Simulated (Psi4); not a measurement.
Psi4 1.11, B3LYP/def2-svp, scf_type pk: Zr(F)(I)3 ([F][Zr]([I])([I])[I]), 5 atoms. The geometry is a generated start, not checked to be a minimum at this level.

```yaml
task: energy
method: b3lyp
basis: def2-svp
memory: 7 GB
e_convergence: 1e-08
d_convergence: 1e-07
guess: auto, which took SAD (default)
diis_max_vecs: 10 (default)
scf_initial_accelerator: adiis (default)
dft_radial_points: 75 (default)
dft_spherical_points: 302 (default)
effective_core_potentials: those of the basis set, past Kr
basis_functions: 123
grid_points: 108313
```

```xyz
5

Zr     0.1586    -0.0235    -0.0664
F      1.8339    -0.2409    -0.7807
I      0.4019     0.8413     2.5650
I     -1.2134     1.8813    -1.5549
I     -1.1810    -2.4581    -0.1630
```

The reference run uses exact four-centre integrals (scf_type = pk). One run each, on a shared machine, so no times are given.

Settings tried, all else as in the reference:
- scf_type = dfdirj+cosx, cosx_radial_points_final = 50, cosx_spherical_points_final = 194
- scf_type = dfdirj+cosx, cosx_radial_points_final = 75, cosx_spherical_points_final = 302
- scf_type = mem_df
- scf_type = cd, cholesky_tolerance = 1e-06
- scf_type = dfdirj+snlink
- scf_type = cd, cholesky_tolerance = 1e-05
- scf_type = cd, cholesky_tolerance = 0.0001 (default)
- scf_type = dfdirj+cosx, cosx_radial_points_final = 25, cosx_spherical_points_final = 50
- scf_type = dfdirj+link
- scf_type = dfdirj+cosx
- scf_type = cd, cholesky_tolerance = 0.001

Q: Sort the settings: which keep to the reference within 0.10 meV/atom in energy, and which don't?

A: Within it: scf_type = cd, cholesky_tolerance = 1e-06. Outside: scf_type = mem_df; scf_type = dfdirj+cosx, cosx_radial_points_final = 50, cosx_spherical_points_final = 194; scf_type = dfdirj+snlink; scf_type = dfdirj+link; scf_type = dfdirj+cosx, cosx_radial_points_final = 75, cosx_spherical_points_final = 302; scf_type = cd, cholesky_tolerance = 1e-05; scf_type = cd, cholesky_tolerance = 0.0001 (default); scf_type = dfdirj+cosx; scf_type = dfdirj+cosx, cosx_radial_points_final = 25, cosx_spherical_points_final = 50; scf_type = cd, cholesky_tolerance = 0.001.

```
setting                                                                                   energy against the reference
----------------------------------------------------------------------------------------  ----------------------------
scf_type = cd, cholesky_tolerance = 1e-06                                                              −0.055 meV/atom
scf_type = mem_df                                                                                       −0.14 meV/atom
scf_type = dfdirj+cosx, cosx_radial_points_final = 50, cosx_spherical_points_final = 194                −0.27 meV/atom
scf_type = dfdirj+snlink                                                                                −0.29 meV/atom
scf_type = dfdirj+link                                                                                  −0.31 meV/atom
scf_type = dfdirj+cosx, cosx_radial_points_final = 75, cosx_spherical_points_final = 302                −0.31 meV/atom
scf_type = cd, cholesky_tolerance = 1e-05                                                               −0.48 meV/atom
scf_type = cd, cholesky_tolerance = 0.0001 (default)                                                    +0.61 meV/atom
scf_type = dfdirj+cosx                                                                                  −0.67 meV/atom
scf_type = dfdirj+cosx, cosx_radial_points_final = 25, cosx_spherical_points_final = 50                  +9.8 meV/atom
scf_type = cd, cholesky_tolerance = 0.001                                                                 +14 meV/atom
```

Total energies are compared; such shifts often cancel in part in energy differences. The DFDIRJ builders fit J, which adds its shift to that of exchange. Psi4 runs the final COSX grid once, on the density of the start grid. No test of the SCF solution's stability was run. Also tried and not ranked: scf_type = direct (same energy as a listed run); scf_type = cd, cholesky_tolerance = 0.01 (possibly another state). The tolerance is a choice made for this comparison.
